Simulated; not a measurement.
Step by step: formation energy of GaN (wurtzite, P6₃mc) from the elements

Consider the formation energy of GaN (wurtzite, P6₃mc) from the elements. Reaction: Ga (Cmce) + 1/2 N2 (gas) → GaN (wurtzite). The sign is products less reactants. The value is per atom of the solid.

GaN (wurtzite, P6₃mc), 4 atoms in the cell, strained: lattice held at the given values. Conventional cell: a = b = 3.1889 Å, c = 5.1924 Å, α = β = 90.00°, γ = 120.00°.

The program with PAW potentials; structures come from PBE relaxations, nuclei static, no net charge. The program runs with its default PAW set. Other levels take these structures. The lattices are those relaxed with PBE or held as stated, so at other levels the solids can be strained, which adds to the spread. A dispersion term (D3(BJ), or D4 for r2SCAN) was computed beside these levels and is taken off wherever the name lacks it.

Total energies of the cells in eV, at zero smearing width. They compare only within one column; the weights balance every element.

```
cell            atoms  weight        r2SCAN     r2SCAN+D4
--------------  -----  ------  ------------  ------------
GaN (wurtzite)      4      +2   -8352.77371   -8353.35727
Ga (Cmce)           4      −1  -15161.02595  -15161.62017
N2 (gas)            2      −2    -769.61785    -769.62015
```

r2SCAN: 2 × (-8352.77371) − (-15161.02595) − 2 × (-769.61785) = -5.286 eV; dividing by 8 atoms gives -0.66 eV/atom.

r2SCAN+D4: 2 × (-8353.35727) − (-15161.62017) − 2 × (-769.62015) = -5.854 eV; dividing by 8 atoms gives -0.73 eV/atom.

What follows from the r2SCAN value: A formula unit of GaN has 2 atoms, so it forms with -0.6607 × 2 = -1.321 eV, or -127.5 kJ/mol at 96.485 kJ/mol per eV.
